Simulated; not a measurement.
A set of related cells and their size of the site moment on Mn.

Cell A: a supercell of 16 sites of Fe (bcc, Im-3m) with Mn on a Fe site (8 Fe at 2.44 Å); moments up on all atoms, k-point mesh 8×8×8.
```yaml
crystal:
  lattice:
    - [5.66368, 0.00000, 0.00000]
    - [0.00000, 5.66368, 0.00000]
    - [0.00000, 0.00000, 5.66368]
  atoms:
    - { symbol: Mn, position: [0.00000, 0.00000, 0.00000] }
    - { symbol: Fe, position: [0.24864, 0.24864, 0.24864] }
    - { symbol: Fe, position: [0.00000, 0.00000, 0.50000] }
    - { symbol: Fe, position: [0.24864, 0.24864, 0.75136] }
    - { symbol: Fe, position: [0.00000, 0.50000, 0.00000] }
    - { symbol: Fe, position: [0.24864, 0.75136, 0.24864] }
    - { symbol: Fe, position: [0.00000, 0.50000, 0.50000] }
    - { symbol: Fe, position: [0.24864, 0.75136, 0.75136] }
    - { symbol: Fe, position: [0.50000, 0.00000, 0.00000] }
    - { symbol: Fe, position: [0.75136, 0.24864, 0.24864] }
    - { symbol: Fe, position: [0.50000, 0.00000, 0.50000] }
    - { symbol: Fe, position: [0.75136, 0.24864, 0.75136] }
    - { symbol: Fe, position: [0.50000, 0.50000, 0.00000] }
    - { symbol: Fe, position: [0.75136, 0.75136, 0.24864] }
    - { symbol: Fe, position: [0.50000, 0.50000, 0.50000] }
    - { symbol: Fe, position: [0.75136, 0.75136, 0.75136] }
```

Cell B: a supercell of 16 sites of Fe (bcc, Im-3m) with Mn on a Fe site (8 Fe at 2.45 Å); moments up on 15 and down on 1 atoms, k-point mesh 8×8×8.
```
Fe15Mn
1.0
    5.66368     0.00000     0.00000
    0.00000     5.66368     0.00000
    0.00000     0.00000     5.66368
Mn Fe
1 15
Direct
  0.00000   0.00000   0.00000
  0.25000   0.25000   0.25000
  0.00000   0.00000   0.50000
  0.25000   0.25000   0.75000
  0.00000   0.50000   0.00000
  0.25000   0.75000   0.25000
  0.00000   0.50000   0.50000
  0.25000   0.75000   0.75000
  0.50000   0.00000   0.00000
  0.75000   0.25000   0.25000
  0.50000   0.00000   0.50000
  0.75000   0.25000   0.75000
  0.50000   0.50000   0.00000
  0.75000   0.75000   0.25000
  0.50000   0.50000   0.50000
  0.75000   0.75000   0.75000
```
Directions of the spins with PBE, in the order of the atoms (0 for none): - + + + + + + + + + + + + + + +.

Cell C: a supercell of 54 sites of Fe (bcc, Im-3m) with Mn on a Fe site (8 Fe at 2.44 Å); moments up on all atoms, k-point mesh 4×4×4.
```yaml
crystal:
  lattice:
    - [8.49552, 0.00000, 0.00000]
    - [0.00000, 8.49552, 0.00000]
    - [0.00000, 0.00000, 8.49552]
  atoms:
    - { symbol: Mn, position: [0.00000, 0.00000, 0.00000] }
    - { symbol: Fe, position: [0.16585, 0.16585, 0.16585] }
    - { symbol: Fe, position: [0.00000, 0.00000, 0.33317] }
    - { symbol: Fe, position: [0.16638, 0.16638, 0.50000] }
    - { symbol: Fe, position: [0.00000, 0.00000, 0.66683] }
    - { symbol: Fe, position: [0.16585, 0.16585, 0.83415] }
    - { symbol: Fe, position: [0.00000, 0.33317, 0.00000] }
    - { symbol: Fe, position: [0.16638, 0.50000, 0.16638] }
    - { symbol: Fe, position: [0.00000, 0.33318, 0.33318] }
    - { symbol: Fe, position: [0.16648, 0.50000, 0.50000] }
    - { symbol: Fe, position: [0.00000, 0.33318, 0.66682] }
    - { symbol: Fe, position: [0.16638, 0.50000, 0.83362] }
    - { symbol: Fe, position: [0.00000, 0.66683, 0.00000] }
    - { symbol: Fe, position: [0.16585, 0.83415, 0.16585] }
    - { symbol: Fe, position: [0.00000, 0.66682, 0.33318] }
    - { symbol: Fe, position: [0.16638, 0.83362, 0.50000] }
    - { symbol: Fe, position: [0.00000, 0.66682, 0.66682] }
    - { symbol: Fe, position: [0.16585, 0.83415, 0.83415] }
    - { symbol: Fe, position: [0.33317, 0.00000, 0.00000] }
    - { symbol: Fe, position: [0.50000, 0.16638, 0.16638] }
    - { symbol: Fe, position: [0.33318, 0.00000, 0.33318] }
    - { symbol: Fe, position: [0.50000, 0.16648, 0.50000] }
    - { symbol: Fe, position: [0.33318, 0.00000, 0.66682] }
    - { symbol: Fe, position: [0.50000, 0.16638, 0.83362] }
    - { symbol: Fe, position: [0.33318, 0.33318, 0.00000] }
    - { symbol: Fe, position: [0.50000, 0.50000, 0.16648] }
    - { symbol: Fe, position: [0.33311, 0.33311, 0.33311] }
    - { symbol: Fe, position: [0.50000, 0.50000, 0.50000] }
    - { symbol: Fe, position: [0.33311, 0.33311, 0.66689] }
    - { symbol: Fe, position: [0.50000, 0.50000, 0.83352] }
    - { symbol: Fe, position: [0.33318, 0.66682, 0.00000] }
    - { symbol: Fe, position: [0.50000, 0.83362, 0.16638] }
    - { symbol: Fe, position: [0.33311, 0.66689, 0.33311] }
    - { symbol: Fe, position: [0.50000, 0.83352, 0.50000] }
    - { symbol: Fe, position: [0.33311, 0.66689, 0.66689] }
    - { symbol: Fe, position: [0.50000, 0.83362, 0.83362] }
    - { symbol: Fe, position: [0.66683, 0.00000, 0.00000] }
    - { symbol: Fe, position: [0.83415, 0.16585, 0.16585] }
    - { symbol: Fe, position: [0.66682, 0.00000, 0.33318] }
    - { symbol: Fe, position: [0.83362, 0.16638, 0.50000] }
    - { symbol: Fe, position: [0.66682, 0.00000, 0.66682] }
    - { symbol: Fe, position: [0.83415, 0.16585, 0.83415] }
    - { symbol: Fe, position: [0.66682, 0.33318, 0.00000] }
    - { symbol: Fe, position: [0.83362, 0.50000, 0.16638] }
    - { symbol: Fe, position: [0.66689, 0.33311, 0.33311] }
    - { symbol: Fe, position: [0.83352, 0.50000, 0.50000] }
    - { symbol: Fe, position: [0.66689, 0.33311, 0.66689] }
    - { symbol: Fe, position: [0.83362, 0.50000, 0.83362] }
    - { symbol: Fe, position: [0.66682, 0.66682, 0.00000] }
    - { symbol: Fe, position: [0.83415, 0.83415, 0.16585] }
    - { symbol: Fe, position: [0.66689, 0.66689, 0.33311] }
    - { symbol: Fe, position: [0.83362, 0.83362, 0.50000] }
    - { symbol: Fe, position: [0.66689, 0.66689, 0.66689] }
    - { symbol: Fe, position: [0.83415, 0.83415, 0.83415] }
```

Cell D: a supercell of 54 sites of Fe (bcc, Im-3m) with Mn on a Fe site (8 Fe at 2.46 Å); moments up on 53 and down on 1 atoms, k-point mesh 4×4×4.
```yaml
crystal:
  lattice:
    - [8.49552, 0.00000, 0.00000]
    - [0.00000, 8.49552, 0.00000]
    - [0.00000, 0.00000, 8.49552]
  atoms:
    - { symbol: Mn, position: [0.00000, 0.00000, 0.00000] }
    - { symbol: Fe, position: [0.16720, 0.16720, 0.16720] }
    - { symbol: Fe, position: [0.00000, 0.00000, 0.33253] }
    - { symbol: Fe, position: [0.16618, 0.16618, 0.50000] }
    - { symbol: Fe, position: [0.00000, 0.00000, 0.66747] }
    - { symbol: Fe, position: [0.16720, 0.16720, 0.83280] }
    - { symbol: Fe, position: [0.00000, 0.33253, 0.00000] }
    - { symbol: Fe, position: [0.16618, 0.50000, 0.16618] }
    - { symbol: Fe, position: [0.00000, 0.33318, 0.33318] }
    - { symbol: Fe, position: [0.16660, 0.50000, 0.50000] }
    - { symbol: Fe, position: [0.00000, 0.33318, 0.66682] }
    - { symbol: Fe, position: [0.16618, 0.50000, 0.83382] }
    - { symbol: Fe, position: [0.00000, 0.66747, 0.00000] }
    - { symbol: Fe, position: [0.16720, 0.83280, 0.16720] }
    - { symbol: Fe, position: [0.00000, 0.66682, 0.33318] }
    - { symbol: Fe, position: [0.16618, 0.83382, 0.50000] }
    - { symbol: Fe, position: [0.00000, 0.66682, 0.66682] }
    - { symbol: Fe, position: [0.16720, 0.83280, 0.83280] }
    - { symbol: Fe, position: [0.33253, 0.00000, 0.00000] }
    - { symbol: Fe, position: [0.50000, 0.16618, 0.16618] }
    - { symbol: Fe, position: [0.33318, 0.00000, 0.33318] }
    - { symbol: Fe, position: [0.50000, 0.16660, 0.50000] }
    - { symbol: Fe, position: [0.33318, 0.00000, 0.66682] }
    - { symbol: Fe, position: [0.50000, 0.16618, 0.83382] }
    - { symbol: Fe, position: [0.33318, 0.33318, 0.00000] }
    - { symbol: Fe, position: [0.50000, 0.50000, 0.16660] }
    - { symbol: Fe, position: [0.33354, 0.33354, 0.33354] }
    - { symbol: Fe, position: [0.50000, 0.50000, 0.50000] }
    - { symbol: Fe, position: [0.33354, 0.33354, 0.66646] }
    - { symbol: Fe, position: [0.50000, 0.50000, 0.83340] }
    - { symbol: Fe, position: [0.33318, 0.66682, 0.00000] }
    - { symbol: Fe, position: [0.50000, 0.83382, 0.16618] }
    - { symbol: Fe, position: [0.33354, 0.66646, 0.33354] }
    - { symbol: Fe, position: [0.50000, 0.83340, 0.50000] }
    - { symbol: Fe, position: [0.33354, 0.66646, 0.66646] }
    - { symbol: Fe, position: [0.50000, 0.83382, 0.83382] }
    - { symbol: Fe, position: [0.66747, 0.00000, 0.00000] }
    - { symbol: Fe, position: [0.83280, 0.16720, 0.16720] }
    - { symbol: Fe, position: [0.66682, 0.00000, 0.33318] }
    - { symbol: Fe, position: [0.83382, 0.16618, 0.50000] }
    - { symbol: Fe, position: [0.66682, 0.00000, 0.66682] }
    - { symbol: Fe, position: [0.83280, 0.16720, 0.83280] }
    - { symbol: Fe, position: [0.66682, 0.33318, 0.00000] }
    - { symbol: Fe, position: [0.83382, 0.50000, 0.16618] }
    - { symbol: Fe, position: [0.66646, 0.33354, 0.33354] }
    - { symbol: Fe, position: [0.83340, 0.50000, 0.50000] }
    - { symbol: Fe, position: [0.66646, 0.33354, 0.66646] }
    - { symbol: Fe, position: [0.83382, 0.50000, 0.83382] }
    - { symbol: Fe, position: [0.66682, 0.66682, 0.00000] }
    - { symbol: Fe, position: [0.83280, 0.83280, 0.16720] }
    - { symbol: Fe, position: [0.66646, 0.66646, 0.33354] }
    - { symbol: Fe, position: [0.83382, 0.83382, 0.50000] }
    - { symbol: Fe, position: [0.66646, 0.66646, 0.66646] }
    - { symbol: Fe, position: [0.83280, 0.83280, 0.83280] }
```
Directions of the spins with PBE, in the order of the atoms (0 for none): - + + + + + + + + + + + + + + + + + + + + + + + + + + + + + + + + + + + + + + + + + + + + + + + + + + + + +.

All numbers come from an electronic-structure code, plane waves with PAW, the program's default PAW set, cutoff 420 eV. The structures are at rest with PBE, within the held lattices. Neutral cells; Fermi-Dirac smearing of at most 0.10 eV in the solids, energies taken to zero width. Larger cells are relaxed from a start prepared with the learned potential CHGNet, on a coarser mesh till forces fall under 0.03 eV/Å, which some starts already meet. The structures are the rest points that the relaxations reached, not proven lowest. No search over spin orders was made beyond those shown. Values are for these cell sizes. A dispersion term ran beside these levels; it doesn't touch the electrons. Spin density integrated in a sphere around each atom; mean over the atoms, with the range where they differ.

Q: What does PBE give for the size of the site moment on Mn of each cell (μB)?

A: 
```tsv
cell	PBE
A	0.90
B	1.90
C	0.82
D	1.96
```

With PBE the moment on Mn is larger where it points against the iron (B and D) than where it points along it (A and C). The order of A and C isn't settled: the value for C still moves with the k-point mesh, from 0.67 μB at 3×3×3 to 0.82 μB at 4×4×4.
